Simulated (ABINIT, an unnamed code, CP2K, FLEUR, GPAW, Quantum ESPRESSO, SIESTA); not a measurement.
## Code comparison for YAlSi (Cmcm, 6 atoms in the cell)

Self-consistent single point.

```
CELL_PARAMETERS angstrom
      1.99012    -5.16931     0.00000
      1.99012     5.16931     0.00000
      0.00000     0.00000     5.70503
ATOMIC_POSITIONS crystal
  Y  0.30520 0.69480 0.25000
  Y  0.69480 0.30520 0.75000
  Al 0.00000 0.00000 0.50000
  Al 0.00000 0.00000 0.00000
  Si 0.40169 0.59831 0.75000
  Si 0.59831 0.40169 0.25000
```

All programs got the same cell, k-point mesh and kind of occupations (in the unnamed code's words: kpoints.mp_grid.grid = 6 6 4; scf.occupations.method = fermi_dirac; scf.occupations.width = 0.0073 Ry); potentials, basis and cutoffs are each program's usual ones.

| code | model | pressure (GPa) | largest force (eV/Å) | k-points | cutoff |
|---|---|---|---|---|---|
| SIESTA | GGA PBEsol, numerical atomic orbitals DZP, PseudoDojo PBEsol standard norm-conserving potentials (rewritten from UPF to PSML) | -2.00 | 0.175 | 89 | grid 300 Ry |
| FLEUR | PBEsol, all-electron FLAPW (FLEUR), scalar-relativistic valence | – | 0.103 | 39 | Kmax 4.3 1/bohr |
| GPAW | PBEsol, GPAW PAW datasets PBEsol (made by gpaw-setup) | -1.92 | 0.116 | 39 | 550 eV |
| Quantum ESPRESSO | PBEsol, PSlibrary PAW (PBE) pseudopotentials | -1.91 | 0.103 | 39 | 50 Ry |
| unnamed code | PBEsol, default PAW files made with PBE | -1.91 | 0.103 | 39 | default |
| CP2K | PBEsol, GPW, DZVP-MOLOPT-SR-GTH basis, GTH-PBE potentials (GTH_POTENTIALS) | -0.96 | 0.166 | 76 | grid 500 Ry |
| ABINIT | PBEsol, norm-conserving pseudopotentials (PseudoDojo nc-sr-04 PBEsol standard) | -1.97 | 0.098 | 39 | 36 Ha |

Size of the force on each atom (eV/Å): Sizes of forces hide their directions.

| code | Y1 | Y2 | Al3 | Al4 | Si5 | Si6 |
|---|---|---|---|---|---|---|
| SIESTA | 0.005 | 0.005 | 0.000 | 0.000 | 0.175 | 0.175 |
| FLEUR | 0.034 | 0.034 | 0.000 | 0.000 | 0.103 | 0.103 |
| GPAW | 0.034 | 0.034 | 0.000 | 0.000 | 0.116 | 0.116 |
| Quantum ESPRESSO | 0.037 | 0.037 | 0.000 | 0.000 | 0.103 | 0.103 |
| unnamed code | 0.035 | 0.035 | 0.000 | 0.000 | 0.103 | 0.103 |
| CP2K | 0.045 | 0.045 | 0.000 | 0.000 | 0.166 | 0.166 |
| ABINIT | 0.034 | 0.034 | 0.000 | 0.000 | 0.098 | 0.098 |

A dash marks a value that a program does not give, or that is left out as unsure.

The spread over the programs that give each value: pressure within 1.04 GPa; largest force within 0.077 eV/Å.

The starting cell comes from a database of computed structures (which also holds hypothetical and non-ambient phases and stackings), without a prior relaxation at this level.

Q: Why do the programs differ, and what cannot be compared?

A: Differences of this kind can come from the potentials, where these differ, and from what each basis and cutoff leave unconverged. The zero of total energies and Fermi levels follows the potentials and each program's conventions, so they are not compared here. SIESTA and CP2K use small atom-centred bases, whose incompleteness enters pressures, forces and empty levels differently from a plane-wave cutoff. FLEUR treats all electrons, but the usual bases taken here (sphere radii, linearisation, local orbitals, empty states) were not tested for convergence, so the values are no reference for the others. The unnamed code's pressure is given at a fixed set of plane waves, as the other plane-wave codes print theirs. The unnamed code's smearing width was typed in Ry to four decimals, so it matches the others to a few per cent. The programs reduce the same mesh by symmetry to different extents, which changes the work and not the result.

Left out of this page: Elk (not drawn, or without a comparable value).

The unnamed code is an electronic-structure program.

Keys are those of the unnamed code.
